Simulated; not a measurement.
## Response to strain in TiN

Base system: TiN in the rock salt structure (space group Fm-3m, No. 225).

```
CELL_PARAMETERS angstrom
      0.00000     2.10198     2.10198
      2.10198     0.00000     2.10198
      2.10198     2.10198     0.00000
ATOMIC_POSITIONS crystal
  N  0.00000 0.00000 0.00000
  Ti 0.50000 0.50000 0.50000
```

Cartesian axes are those of the cell as printed.

Strains are applied to the cell and any free atomic positions relax; under biaxial strain the out-of-plane vector relaxes too.

The values are results of PBEsol, PAW, 420 eV (no SOC), not measurements.

Notes on the quantities. energy relative to the base: free energy F; pressure: mean of the normal stresses, compression positive.

| change | shortest interatomic distance | energy relative to the base | pressure | space group |
|---|---|---|---|---|
| base | 2.102 Å | 0 meV/atom | 0.0 GPa | Fm-3m (No. 225) |
| biaxial strain −2.42 %, plane normal [001], relaxed out of plane | 2.051 Å | +27 meV/atom | 13.6 GPa | I4/mmm (No. 139) |
| biaxial strain −1.02 %, plane normal [001], relaxed out of plane | 2.081 Å | +4.5 meV/atom | 5.2 GPa | I4/mmm (No. 139) |
| biaxial strain +2.46 %, plane normal [110], relaxed out of plane | 2.113 Å | +21 meV/atom | -9.3 GPa | Immm (No. 71) |
| biaxial strain −0.29 %, plane normal [111], relaxed out of plane | 2.099 Å | +0.3 meV/atom | 1.2 GPa | R-3m (No. 166) |
| uniaxial strain ε_xx = +3.85 % | 2.102 Å | +24 meV/atom | -9.6 GPa | I4/mmm (No. 139) |
| uniaxial strain ε_yy = +0.73 % | 2.102 Å | +0.9 meV/atom | -2.1 GPa | I4/mmm (No. 139) |
| uniaxial strain ε_yy = +3.85 % | 2.102 Å | +24 meV/atom | -9.6 GPa | I4/mmm (No. 139) |
| uniaxial strain ε_yy = +4.99 % | 2.102 Å | +38 meV/atom | -11.8 GPa | I4/mmm (No. 139) |
| tensor shear ε_yz = −1.40 % | 2.102 Å | +4.0 meV/atom | 0.1 GPa | Immm (No. 71) |

A biaxial case was relaxed in a doubled cell and then solved in the primitive one. Without a gap, meshes like the base's 19×19×19 leave anisotropic stresses uncertain by several tenths of a GPa, and small strain energies with them. Whether these cells are dynamically stable was not tested. The final runs are not spin-polarised. An odd electron count without spin: TiN.
